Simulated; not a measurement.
```
CELL_PARAMETERS angstrom
      2.71227     0.00000     0.00000
     -1.35614     2.34890     0.00000
      0.00000     0.00000    33.17056
ATOMIC_POSITIONS crystal
  Rh 0.00000 0.00000 0.99996
  Rh 0.66667 0.33333 0.06683
  Rh 0.33333 0.66667 0.13317
  Rh 0.00000 0.00000 0.20004
  Rh 0.33333 0.66667 0.26667
  Rh 0.66667 0.33333 0.33329
  Rh 0.33333 0.66667 0.40017
  Rh 0.00000 0.00000 0.46650
  Rh 0.66667 0.33333 0.53338
  Rh 0.00000 0.00000 0.60000
  Rh 0.33333 0.66667 0.66662
  Rh 0.00000 0.00000 0.73350
  Rh 0.66667 0.33333 0.79983
  Rh 0.33333 0.66667 0.86671
  Rh 0.66667 0.33333 0.93333
```

Calculation: PBE (plane waves to 420 eV, PAW). Scalar-relativistic, without spin–orbit coupling. Its k-point mesh 27×27×3, Fermi–Dirac width 0.1 eV.

Question: Which polytype is this, and how does it compare with the cubic form?

Answer: Rh 15R (hcchc), stacking ACBABCBACABACBC, hexagonality 40 %, space group R-3m (a stacking that need not occur in nature); +15 meV/atom against 3C, layer spacing over a = 0.8153 (ideal 0.8165).
